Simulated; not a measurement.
Consider the following.

End structure of the (110) surface of rutile GeO2 in its 1x1 cell (cut with top plane O, bottom plane O), outermost plane spacing 1.22 Å in the ideal cut:

```xyz
24
Lattice="2.9050 0.0000 0.0000 0.0000 6.3462 0.0000 0.0000 0.0000 28.0000" Properties=species:S:1:pos:R:3 pbc="T T T"
O      0.0000     0.0000     7.9268
Ge     0.0000     3.1731     9.4063
Ge     1.4525     0.0000     9.0138
O      1.4525     4.3456     9.0914
O      1.4525     2.0006     9.0914
O      0.0000     0.0000    10.4004
O      0.0000     3.1731    11.2357
Ge     0.0000     0.0000    12.2746
Ge     1.4525     3.1731    12.5160
O      1.4525     1.2346    12.3948
O      1.4525     5.1116    12.3948
O      0.0000     3.1731    13.6897
O      0.0000     0.0000    14.3103
Ge     0.0000     3.1731    15.7254
Ge     1.4525     0.0000    15.4840
O      1.4525     4.4076    15.6052
O      1.4525     1.9385    15.6052
O      0.0000     0.0000    16.7643
O      0.0000     3.1731    17.5996
Ge     0.0000     0.0000    18.5937
Ge     1.4525     3.1731    18.9862
O      1.4525     1.1725    18.9086
O      1.4525     5.1737    18.9086
O      0.0000     3.1731    20.0732
```

Model: 24-atom slab, Ge8O16, 12.0 Å thick at the start, 5x3x1 mesh, Fermi-Dirac 0.025 eV, dipole correction, single point; on the structure that PBE left under its start's symmetry; no spin, no spin-orbit, no U.

**Question.** Estimate the surface energy (mean of both faces) that HSE06, at the PBE geometry run with an electronic-structure code returns for this input.

**Answer.** 1.03 J/m²

**Question.** Give the electron affinity (the ionisation potential less the bulk band gap) at the level HSE06, at the PBE geometry.

**Answer.** 6.15 eV

**Question.** What ionisation potential (bulk valence edge below the top vacuum level) does HSE06, at the PBE geometry give?

**Answer.** 9.25 eV
